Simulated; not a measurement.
CaC₂ (I4/mmm), the program with PBEsol, rigid bands: band gap 1.05 eV, N_c = 1.95e19 cm⁻³ and N_v = 1.86e20 cm⁻³ at 300 K, conductivity masses along x (a = (-1.91, 1.91, 3.17) Å; b = (1.91, -1.91, 3.17) Å; c = (1.91, 1.91, -3.17) Å) of 0.545 mₑ (electrons) and 2.29 mₑ (holes). Take k_BT = 0.02585 eV.

Problem. A film of it is 3 nm thick, with its normal along the direction named. Estimate the confinement energies in an infinite well.

Solution. ħ²π²/(2m t²) = 0.376 eV·nm²/(m/mₑ × t²) gives 76.7 meV for electrons and 18.2 meV for holes, so the gap would widen to about 1.14 eV. Finite barriers and nonparabolic bands lower this, and with several valleys or bands the heaviest mass along the normal sets the lowest level, not this average.

Problem. What built-in voltage has an abrupt junction with N_A = 1e17 and N_D = 1e17 cm⁻³, all dopants ionised?

Solution. V_bi = E_g/e − (k_BT/e) ln(N_c N_v/(N_A N_D)) = 1.05 − 0.02585 × 12.80 = 0.72 V. It follows the computed gap one for one.

Problem. Find the intrinsic carrier density and the intrinsic Fermi level.

Solution. n_i = √(N_c N_v) exp(−E_g/2k_BT) = 6.02e19 × exp(−20.31) = 9.1e10 cm⁻³. The level lies (k_BT/2) ln(N_v/N_c) = 29 meV from mid-gap (positive towards the conduction band). Each 0.1 eV added to the gap lowers n_i by a factor of 6.9.

Rigid, parabolic bands with the computed gap; masses take one relaxation time for all states. Spin-orbit coupling is left out; where it splits the top of the valence band, N_v and the p-type Seebeck coefficient come out somewhat high without it.

Computed structure with no diffraction record at hand here (it may be known, metastable or hypothetical): CaC2 (I4/mmm).
